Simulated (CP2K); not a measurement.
Worked example: self-consistent single point of InCuS2 (I-42d, 8 atoms in the cell) in CP2K.

Method: PBE, GPW, DZVP-MOLOPT-SR-GTH basis, GTH-PBE potentials (GTH_POTENTIALS) (CP2K).

```yaml
crystal:
  lattice:
    - [6.92306, 0.00000, 0.00000]
    - [2.35496, 6.51022, 0.00000]
    - [-4.63901, -3.25511, 3.97651]
  atoms:
    - { symbol: In, position: [0.50000, 0.50000, 0.00000] }
    - { symbol: In, position: [0.25000, 0.75000, 0.50000] }
    - { symbol: Cu, position: [0.75000, 0.25000, 0.50000] }
    - { symbol: Cu, position: [0.00000, 0.00000, 0.00000] }
    - { symbol: S, position: [0.87500, 0.90380, 0.52880] }
    - { symbol: S, position: [0.09620, 0.62500, 0.97120] }
    - { symbol: S, position: [0.37500, 0.34620, 0.47120] }
    - { symbol: S, position: [0.65380, 0.12500, 0.02880] }
```

Reference input (self-consistent single point, DFT PBE, GPW, DZVP-MOLOPT-SR-GTH basis, GTH-PBE potentials (GTH_POTENTIALS)): CUTOFF = 600 Ry; REL_CUTOFF = 40 Ry; SMEAR/METHOD = GAUSSIAN; SIGMA = 0.136 eV; KPOINTS/SCHEME = MONKHORST-PACK 4 4 4; GAMMA_CENTERED = T; XC_FUNCTIONAL = PBE; In/BASIS_SET = DZVP-MOLOPT-SR-GTH-q13; In/POTENTIAL = GTH-PBE-q13; Cu/BASIS_SET = DZVP-MOLOPT-SR-GTH-q11; Cu/POTENTIAL = GTH-PBE-q11; S/BASIS_SET = DZVP-MOLOPT-SR-GTH-q6. This run's input differs from it in these lines:

```diff
@@ -39,4 +39,3 @@
     &KPOINTS
-      SCHEME MONKHORST-PACK 4 4 4
-      GAMMA_CENTERED T
+      SCHEME MONKHORST-PACK 7 7 7
     &END KPOINTS
```

Output (repeated stretches shortened):

```
 SCF WAVEFUNCTION OPTIMIZATION

  Step     Update method      Time    Convergence         Total energy    Change
     1 NoMix/Diag. 0.20E+00      -     1.05726588      -249.9679105542 -2.50E+02
     2 Broy./Diag. 0.20E+00      -     0.14096491      -251.0923527505 -1.12E+00
     3 Broy./Diag. 0.20E+00      -     0.08326867      -249.5657827824  1.53E+00
     4 Broy./Diag. 0.20E+00      -     0.13423012      -249.8280234808 -2.62E-01
     5 Broy./Diag. 0.20E+00      -     0.01169820      -249.9447051537 -1.17E-01
     6 Broy./Diag. 0.20E+00      -     0.00962120      -249.8101510791  1.35E-01
   [... 7 lines left out ...]
    14 Broy./Diag. 0.20E+00      -     0.00000330      -249.8692821618 -7.40E-06
    15 Broy./Diag. 0.20E+00      -     0.00000013      -249.8693067620 -2.46E-05
    16 Broy./Diag. 0.20E+00      -     0.00000036      -249.8692988121  7.95E-06
    17 Broy./Diag. 0.20E+00      -     0.00000002      -249.8692943824  4.43E-06
  *** SCF run converged in    17 steps ***

  Overlap energy of the core charge distribution:               0.00000000606165
  Self energy of the core charge distribution:               -405.42572230143355
  Core Hamiltonian energy:                                    121.74536274089782
  Hartree energy:                                              73.29975840425779
  Exchange-correlation energy:                                -39.48864817020166
  Smearing free energy correction:                             -0.00004506201910
  Fermi energy:                                                 0.16766165735245

  Total energy:                                              -249.86929438243618
  Total energy (extrapolated to sigma->0):                   -249.86927185142665

   [... lines left out ...]

 STRESS| Analytical stress tensor [bar]
 STRESS|                        x                   y                   z
 STRESS|      x       -1.03665976042E+04  -1.32506037806E+02  -4.26392829410E+01
 STRESS|      y       -1.32506037806E+02  -1.02703648562E+04  -2.99329751897E+01
 STRESS|      z       -4.26392829410E+01  -2.99329751897E+01  -1.01835982384E+04
 STRESS| 1/3 Trace                                            -1.02735202330E+04
```

The run converged in 17 iterations. Against the reference run the free energy stays essentially unchanged (within 1 meV/atom), the pressure moves little (-0.99 to -1.03 GPa) and the largest force goes from 0.000 to 0.006 eV/Å.

The starting cell comes from a database of computed structures (which also holds hypothetical and non-ambient phases and stackings), without a prior relaxation at this level. Its lattice was rescaled by a random factor within 2.5 % of one. Spin polarisation is off. Values carry the incompleteness of an atom-centred basis. The run gives no clean gap (levels at the Fermi energy touch, overlap or are partly filled at this smearing), which alone does not show that the compound is a metal.

Cost on one core of a shared machine: roughly 3 min.
